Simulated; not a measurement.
**Te2Au (C2/m, No. 12)**

Computed with RPBE (PAW).

Settings: plane-wave cutoff 520 eV, scalar-relativistic PAW data made under PBE.

Cell: relaxed at this level.

```
Quantity                Result
---------------  -------------
volume per atom  28.48 Å³/atom
bulk modulus B0       21.6 GPa
```

Note: the volume lies 6 % above that of the published cell; the bulk modulus comes from volumes at which shape and atoms were relaxed.

Spin–orbit coupling is not included; it can shift volumes and moduli of such heavy elements.

Computed values are for the static lattice.
